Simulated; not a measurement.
monolayer 1T ZrS2 under biaxial strain, atoms relaxed at each strain; no spin-orbit coupling. Depth of the conduction edge below the vacuum level, read on the runs' k-meshes; the valley that forms the edge may change with strain.

Computed with PBE (plane waves to 420 eV, PAW).

```
run   strain (%)  conduction edge below vacuum (eV)
----  ----------  ---------------------------------
-4 %          -4                               5.47
-2 %          -2                               5.36
+0 %           0                               5.27
+2 %           2                               5.17
+4 %           4                                  ?
+6 %           6                               5.01
```

Question: Fit a straight line y = a·x + b by least squares to the 5 complete rows (x: strain (%); y: conduction edge below vacuum (eV)).

Answer: the means are x̄ = 0.40 and ȳ = 5.2560; Σ(x − x̄)² = 59.200 and Σ(x − x̄)(y − ȳ) = -2.7120, so a = -0.046 and b = ȳ − a·x̄ = 5.274. The largest residual is 0.013. The edge moves by 0.046 eV on the absolute scale for each 1 % of biaxial strain.

Question: What does the line predict for the withheld row, +4 %, and what did the calculation give?

Answer: the line gives 5.09; the calculation gave 5.08, a miss of -0.01, of the size of the fitted rows' scatter and rounding.
